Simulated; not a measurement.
Consider BeS in the zinc blende structure (space group F-43m, No. 216; a = 4.876 Å). Axes: x, y, z lie along the cube axes.

Calculations: unnamed code, PBE, PAW, cutoff 420 eV, without spin-orbit coupling.

Perturbation: a pure shear with ε_xy = ε_yx = 0.0143; the atoms relax in the strained cell.

**Question.** Predict the stress tensor and what it implies for the stiffness.

**Answer.** Stress of the strained cell less that of the base (GPa, compression positive):
```
   0.07   -2.36    0.00
  -2.36    0.07    0.00
   0.00    0.00   -0.01
```

Then −Δσ/γ with γ = 2ε = 0.0286 gives secant stiffness values (nonlinear terms included at this strain): C66 ≈ 82 GPa.

Whether these cells are dynamically stable was not tested.
